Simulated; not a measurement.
LiCl (rock salt), cut as (110) film, 2 layers, bare; geometry relaxed with PBE. The relaxation kept the symmetry of its start, so a lower minimum of less symmetry isn't excluded. The in-plane lattice is held at the bulk value. The smallest surface cell admits no reconstruction. With PBE the gap on the k-mesh of the run is 5.30 eV. k-points: Γ-centred 5×7×1 mesh; occupations: Fermi-Dirac, 0.020 eV; spin polarisation not allowed. No spin-orbit coupling.

**Question.** What gap does HSE06 give on the same geometry and mesh?

**Answer.** 6.53 eV, wider by 1.23 eV.
